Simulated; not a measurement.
Structures of equal composition on the (100) surface of rock-salt TiN: a layer of Ru, one atom over each N; a layer of Ru, one atom over each Ti. The slabs share one bottom face, and each structure is named by its start. These are constructed structures in small cells; real faces may alloy, dewet or reconstruct in larger ones, and not all known structures of the face are among them. Slabs of about 13 Å with all that they carry, Fermi-Dirac smearing of 0.1 eV. Bottom of the slabs: a bare face, its two planes held. Relaxed from the named starts with such symmetry as they have, on meshes of like density; energies extrapolated to zero smearing; no spin-orbit coupling, no U. Spin-polarised runs, if any, are marked in brackets, and their order is one that fits the cell; the others ran without spin.

Host crystal: rock-salt TiN, a metal or without a clear band gap (PBE).

These are PBE (plane waves to 420 eV, PAW) values and carry that method's errors.

Task: Rank these by energy per 1x1 cell (lowest first), as PBE gives it.

Result: a layer of Ru, one atom over each N (0.000 eV), a layer of Ru, one atom over each Ti (1.015 eV)
